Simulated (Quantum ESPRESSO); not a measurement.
Input and output of a self-consistent single point for K3I2Br (P-3m1, 6 atoms in the cell) (Quantum ESPRESSO).

Computed with PBEsol, GBRV 1.5 ultrasoft (PBESOL) pseudopotentials (plane waves; Quantum ESPRESSO 7.5).

The change in words: lattice scaled by 0.98. Reference geometry:
```yaml
crystal:
  lattice:
    - [4.89887, 0.00000, 0.00000]
    - [-2.44943, 4.24255, 0.00000]
    - [0.00000, 0.00000, 12.04285]
  atoms:
    - { symbol: K, position: [0.00000, 0.00000, 0.50000] }
    - { symbol: K, position: [0.33333, 0.66667, 0.15133] }
    - { symbol: K, position: [0.66667, 0.33333, 0.84867] }
    - { symbol: I, position: [0.33333, 0.66667, 0.67383] }
    - { symbol: I, position: [0.66667, 0.33333, 0.32617] }
    - { symbol: Br, position: [0.00000, 0.00000, 0.00000] }
```

Reference input (self-consistent single point, DFT, PBEsol, plane waves, GBRV 1.5 ultrasoft (PBESOL) pseudopotentials): ecutwfc = 40 Ry; ecutrho = 200 Ry; occupations = fixed; potentials = {K: k_pbesol_v1.4.uspp.F.UPF, I: i_pbesol_v1.uspp.F.UPF, Br: br_pbesol_v1.4.uspp.F.UPF}; K_POINTS = automatic 5 5 2 0 0 0; nbnd = 28; conv_thr = 1e-09 Ry; mixing_beta = 0.4. This run's input differs from it in these lines:

```diff
@@ -27,11 +27,11 @@
 CELL_PARAMETERS {angstrom}
-   4.898870075     0.000000000     0.000000000
-  -2.449435038     4.242545935     0.000000000
-   0.000000000     0.000000000    12.042850000
+   4.800892828     0.000000000     0.000000000
+  -2.400446414     4.157695149     0.000000000
+   0.000000000     0.000000000    11.801993000
 ATOMIC_POSITIONS {alat}
-K     0.000000000    0.000000000    1.229145682
-K     0.000000000    0.577350269    0.372013232
-K     0.500000000    0.288675135    2.086278132
-I     0.000000000    0.577350269    1.656470470
-I     0.500000000    0.288675135    0.801820894
+K     0.000000000    0.000000000    1.229145643
+K     0.000000000    0.577350269    0.372013220
+K     0.500000000    0.288675135    2.086278065
+I     0.000000000    0.577350269    1.656470417
+I     0.500000000    0.288675135    0.801820869
 Br    0.000000000    0.000000000    0.000000000
```

The program printed (abridged):

```
     Self-consistent Calculation

     iteration #  1     ecut=    40.00 Ry     beta= 0.40

---- Real-time Memory Report at c_bands before calling an iterative solver
           293 MiB given to the printing process from OS
            93 MiB allocation reported by mallinfo(arena+hblkhd)
------------------

     Threshold (ethr) on eigenvalues was too large:
     Diagonalizing with lowered threshold

---- Real-time Memory Report at c_bands before calling an iterative solver
           340 MiB given to the printing process from OS
           110 MiB allocation reported by mallinfo(arena+hblkhd)
------------------

   [... lines left out ...]

---- Real-time Memory Report at c_bands before calling an iterative solver
           369 MiB given to the printing process from OS
           136 MiB allocation reported by mallinfo(arena+hblkhd)
------------------

     total energy              =    -342.21131996 Ry
     estimated scf accuracy    <       0.00000006 Ry

     iteration # 14     ecut=    40.00 Ry     beta= 0.40

---- Real-time Memory Report at c_bands before calling an iterative solver
           369 MiB given to the printing process from OS
           136 MiB allocation reported by mallinfo(arena+hblkhd)
------------------
     End of self-consistent calculation

     highest occupied, lowest unoccupied level (ev):     1.7620    5.5896

!    total energy              =    -342.21131998 Ry
     estimated scf accuracy    <          3.1E-10 Ry

     convergence has been achieved in  14 iterations

     Forces acting on atoms (cartesian axes, Ry/au):

     atom    1 type  1   force =     0.00000000   -0.00000000    0.00000000
     atom    2 type  1   force =     0.00000000   -0.00000000    0.00001077
     atom    3 type  1   force =     0.00000000    0.00000000   -0.00001077
     atom    4 type  2   force =     0.00000000    0.00000000    0.00055675
     atom    5 type  2   force =    -0.00000000    0.00000000   -0.00055675
     atom    6 type  3   force =     0.00000000    0.00000000    0.00000000

     Total force =     0.000788     Total SCF correction =     0.000041

          total   stress  (Ry/bohr**3)                   (kbar)     P=       -1.62
  -0.00001112   0.00000000   0.00000000           -1.64        0.00        0.00
   0.00000000  -0.00001112   0.00000000            0.00       -1.64        0.00
   0.00000000   0.00000000  -0.00001084            0.00        0.00       -1.59

   JOB DONE.
```

The run converged in 14 iterations. Against the reference run the free energy hardly moves (within 1 meV/atom), the pressure goes from -0.91 to -0.16 GPa, the largest force hardly changes (0.016 to 0.014 eV/Å) and the gap on the mesh goes from 3.698 to 3.828 eV. The pressures come from the stress at a 40 Ry cutoff and carry a finite-basis (Pulay) error: were both truly this negative, the energy would fall clearly more on compression than it does. Their rise is meaningful, but the sign of the small pressure left in the compressed cell isn't settled. The full log also holds: “c_bands:  3 eigenvalues not converged”.

The starting cell comes from a database of computed structures (which also holds hypothetical and non-ambient phases and stackings), without a prior relaxation at this level. For this run, on top of that: lattice scaled by 0.98. Spin-orbit coupling is off.

Cost on one core of a shared machine: roughly 60 s.
